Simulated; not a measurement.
# rocksalt SrO (Fm-3m), biaxial stress in the (001) plane: does the functional matter?

```cif
data_O4Sr4
_chemical_formula_sum 'Sr4 O4'
_space_group_name_H-M_alt 'Fm-3m'
_space_group_IT_number 225
_space_group_name_Hall '-F 4 2 3'
_cell_length_a 5.12243
_cell_length_b 5.12243
_cell_length_c 5.12243
_cell_angle_alpha 90.000
_cell_angle_beta 90.000
_cell_angle_gamma 90.000
loop_
_atom_site_label
_atom_site_type_symbol
_atom_site_symmetry_multiplicity
_atom_site_Wyckoff_symbol
_atom_site_fract_x
_atom_site_fract_y
_atom_site_fract_z
_atom_site_occupancy
Sr1 Sr 4 a 0.00000 0.00000 0.00000 1
O1 O 4 b 0.50000 0.50000 0.50000 1
```
(The calculation used a cell of 2 atoms; values per cell refer to that cell.)

Geometry: cell and atoms relaxed with PBEsol, then loaded (compression positive). The program gave the bands at 2 levels on these cells.

```json
[
 {"Level": "PBE", "gap at -5.40 GPa (eV)": "3.105", "gap unloaded (eV)": "3.308", "gap at 5.40 GPa (eV)": "3.206"},
 {"Level": "r2SCAN", "gap at -5.40 GPa (eV)": "3.575", "gap unloaded (eV)": "3.791", "gap at 5.40 GPa (eV)": "3.688"}
]
```

Task: Compare the spread of the gaps with that of the shifts.

Result: Changes against zero load: PBE -0.203 and -0.102 eV; r2SCAN -0.216 and -0.103 eV. The unloaded gaps spread over 0.483 eV and the shifts over 0.013 eV, so the levels agree better on the shift. Adding the shifts of PBE to the unloaded gap of r2SCAN gives 3.588 and 3.689 eV, against 3.575 and 3.688 eV computed.

 Gaps are resolved to about 0.01 eV; the mean electron masses of the levels agree within half at each load. Every relaxation keeps the rocksalt phase, so a transition, a distortion that breaks the symmetry or fracture can't show.
